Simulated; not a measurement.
**The (112) surface of silicon (in the relaxation like top atoms buckled by 0.4 Å), 1 pair of surface atoms bonded, H on every dangling bond (bottom of the slab: built like the top, H on every dangling bond, free)**

These are PBE (plane waves to 420 eV, PAW) values and carry that method's errors.

Model: 56-atom slab, 14.0 Å thick at the start with caps and adatoms (thin: gaps and levels are the slab's own), 4x3x1 mesh, Fermi-Dirac 0.025 eV, dipole correction, 4 atoms held, the rest relaxed; symmetry of the start imposed; no spin, no spin-orbit, no U.

| Quantity | Value |
|---|---|
| gap of the slab on its k-mesh | 1.11 eV |
| highest filled level below the top vacuum level | 4.85 eV |
| energy released by relaxation | 1.08 eV |
| cost | about 27 core-minutes (a rough figure) |
